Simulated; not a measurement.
## Convergence test for a (110) slab of K2S (cut from a parent of space group no. 225; 24 atoms in the cell)

```xyz
24
Lattice="7.3583 0.0000 0.0000 0.0000 10.4062 0.0000 0.0000 0.0000 19.8636" Properties=species:S:1:pos:R:3 pbc="T T T"
K      1.8396     8.0648     6.0000
K      1.8396     0.2602     8.6212
K      5.5187     0.2602     8.6212
K      5.5187     8.0648     6.0000
K      5.5187     5.4632     8.6212
K      5.5187     2.8617     6.0000
K      1.8396     2.8617     6.0000
K      1.8396     5.4632     8.6212
K      1.8396     2.8617    11.2424
K      1.8396     5.4632    13.8636
K      5.5187     5.4632    13.8636
K      5.5187     2.8617    11.2424
K      5.5187     0.2602    13.8636
K      5.5187     8.0648    11.2424
K      1.8396     8.0648    11.2424
K      1.8396     0.2602    13.8636
S      0.0000     8.0648     8.6212
S      3.6791     5.4632     6.0000
S      3.6791     0.2602     6.0000
S      0.0000     2.8617     8.6212
S      0.0000     2.8617    13.8636
S      3.6791     0.2602    11.2424
S      3.6791     5.4632    11.2424
S      0.0000     8.0648    13.8636
```

Level of theory: LDA (PW92), PAW files made with PBE (plane waves).

The starting cell comes from a database of computed structures (which also holds hypothetical and non-ambient phases and stackings), without a prior relaxation at this level. The slab is cut from that crystal, and its faces are unrelaxed. Its lattice was rescaled in the plane by a random factor within 2.5 % of one. Spin polarisation is off, though cut faces can carry moments; a gap of a slab can lie between surface states.

Held fixed: kpoints.mp_grid.grid = 4 3 1; hamiltonian.xc = lda; hamiltonian.pseudopotentials = {kind: paw} (the program's default PAW files); scf.occupations.method = cold; scf.occupations.width = 0.02 Ry.

ΔF is the free energy per atom less that of the last row (54 Ry).

```
basis.ecutwfc  ΔF (meV/atom)  largest force (eV/Å)  gap on the mesh (eV)  plane waves  iterations
-------------  -------------  --------------------  --------------------  -----------  ----------
12.5 Ry               2272.4                 0.429                 1.697         7691          11
15.4 Ry                637.0                 0.480                 1.689        10455          11
18.4 Ry                153.4                 0.465                 1.682        13747          12
21.7 Ry                 27.0                 0.469                 1.673        17587          12
24.6 Ry                  5.2                 0.470                 1.673        21057          12
27.9 Ry                 1.04                 0.470                 1.672        25569          12
30.9 Ry                 0.49                 0.469                 1.672        29761          12
35.6 Ry                 0.22                 0.470                 1.672        36817          12
40.1 Ry                 0.08                 0.470                 1.672        43925          12
46.3 Ry                 0.01                 0.470                 1.672        54565          12
54 Ry                   0.00                 0.470                 1.672        68783          12
```

Energy within 2 meV/atom of the last row: from basis.ecutwfc = 27.9 Ry on; the one before it is off by 5.2 meV/atom.

Gap on the mesh within 0.02 eV of the last row: from basis.ecutwfc = 15.4 Ry on; the one before it is off by 0.025 eV. The value it settles on is 1.672 eV at this level of theory and with the other settings as held.

The gap is read on the k-point mesh of the run and can differ from the gap over the whole zone at this level.

Left out of this page: 1 run of the series stopped by limits of time or memory.

Keys are those of the program.
